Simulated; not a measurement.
Start of a relaxation of beta Ga2O3 strained to zinc-blende CuI (strained as in a stack):

```
CELL_PARAMETERS angstrom
      3.04000     0.00000     0.00000
      0.00000     6.08000     0.00000
      0.00000    -3.05028    12.03917
ATOMIC_POSITIONS crystal
  Ga 0.00000 0.79472 0.08990
  Ga 0.50000 0.20528 0.41010
  Ga 0.50000 0.31418 0.15851
  Ga 0.00000 0.68582 0.34149
  O  0.00000 0.10918 0.16349
  O  0.50000 0.89082 0.33651
  O  0.00000 0.56436 0.17370
  O  0.50000 0.43564 0.32630
  O  0.00000 0.25670 0.49603
  O  0.50000 0.74330 0.00397
  Ga 0.50000 0.79472 0.58990
  Ga 0.00000 0.20528 0.91010
  Ga 0.00000 0.31418 0.65851
  Ga 0.50000 0.68582 0.84149
  O  0.50000 0.10918 0.66349
  O  0.00000 0.89082 0.83651
  O  0.50000 0.56436 0.67370
  O  0.00000 0.43564 0.82630
  O  0.50000 0.25670 0.99603
  O  0.00000 0.74330 0.50397
```

Computed with PBE (plane waves to 420 eV, PAW). Scalar-relativistic, without spin–orbit coupling. Its k-point mesh 9×5×3, Fermi–Dirac width 0.01 eV.

Held fixed: cell quantities a, b, gamma; free forces relaxed under 0.02 eV/Å.

Task: What does it relax into, and how much energy is released?

Result: The energy falls by 0.085 eV, and the end has space group C2/m, which the start had and the run cannot lower.

```
CELL_PARAMETERS angstrom
      3.04000     0.00000     0.00000
      0.00000     6.07997    -0.01941
      0.00000    -3.08870    11.92945
ATOMIC_POSITIONS crystal
  Ga 0.00000 0.79925 0.09574
  Ga 0.50000 0.20075 0.40426
  Ga 0.50000 0.31556 0.15728
  Ga 0.00000 0.68444 0.34272
  O  0.00000 0.11216 0.16531
  O  0.50000 0.88784 0.33469
  O  0.00000 0.56287 0.17291
  O  0.50000 0.43713 0.32709
  O  0.00000 0.25440 0.49334
  O  0.50000 0.74560 0.00666
  Ga 0.50000 0.79925 0.59574
  Ga 0.00000 0.20075 0.90426
  Ga 0.00000 0.31556 0.65728
  Ga 0.50000 0.68444 0.84272
  O  0.50000 0.11216 0.66531
  O  0.00000 0.88784 0.83469
  O  0.50000 0.56287 0.67291
  O  0.00000 0.43713 0.82709
  O  0.50000 0.25440 0.99334
  O  0.00000 0.74560 0.50666
```
